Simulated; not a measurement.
wurtzite CdSe, (10-10) cell, strained to ZnSe (held in plane at the lattice of ZnSe): strain -7.65 and -7.10 % in plane, +8.19 % along the normal after relaxing.

```
CELL_PARAMETERS angstrom
      4.04775     0.00000     0.00000
      0.00000     6.64665     0.00000
      0.00000     0.00000     8.21289
ATOMIC_POSITIONS crystal
  Cd 0.00000 0.99124 0.00413
  Se 0.00000 0.38476 0.97582
  Cd 0.50000 0.49124 0.16253
  Se 0.50000 0.88476 0.19085
  Cd 0.50000 0.99124 0.50413
  Se 0.50000 0.38476 0.47582
  Cd 0.00000 0.49124 0.66253
  Se 0.00000 0.88476 0.69085
```

Methods: PBE (plane waves to 420 eV, PAW); HSE06 with spin-orbit coupling (plane waves to 420 eV, PAW). Geometries and values that name no level are of the first. Values not marked SOC have no spin–orbit coupling; PBE gaps are too small against experiment. Its k-point mesh 8×5×4, Fermi–Dirac width 0.01 eV. HSE06 ran on meshes of its own (4×3×2); its edges and gaps are taken over the mesh and over extra points off it, mostly where PBE has its edges.

All levels ran on one geometry.

```csv
level,mesh,gap (eV),valence edge over the mean potential (eV),conduction edge (eV)
PBE,8×5×4,0.35,1.11,1.46
HSE06+SOC,4×3×2,1.19,0.63,1.82
```
